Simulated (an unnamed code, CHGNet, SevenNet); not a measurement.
**Lattice constant a of Ti5Si3 (P6₃/mcm, No. 193) at several levels of theory**

No measured value is used here.

```tsv
level (code)	value (Å)
CHGNet 0.3.0 (CHGNet)	7.470
SevenNet-0 (SevenNet)	(withheld)
SevenNet-l3i5 (SevenNet)	7.469
LDA (unnamed code)	(withheld)
PBE (unnamed code)	7.470
PBEsol (unnamed code)	7.403
PBE-D3(BJ) (unnamed code)	7.373
PBE-D4 (unnamed code)	7.418
r²SCAN (unnamed code)	(withheld)
r²SCAN-D4 (unnamed code)	7.430
r²SCAN+rVV10 (unnamed code)	7.433
```

Question: What belongs in the gaps?

Answer: 
- SevenNet-0 (SevenNet), value (Å): 7.477
- LDA (unnamed code), value (Å): 7.345
- r²SCAN (unnamed code), value (Å): 7.446

The unnamed code's density-functional and Hartree–Fock values are scalar-relativistic unless marked +SOC, with PAW data made under PBE.

Machine-learned potentials (CHGNet 0.3.0, SevenNet-0, SevenNet-l3i5) are trained on DFT data, which may include these solids.
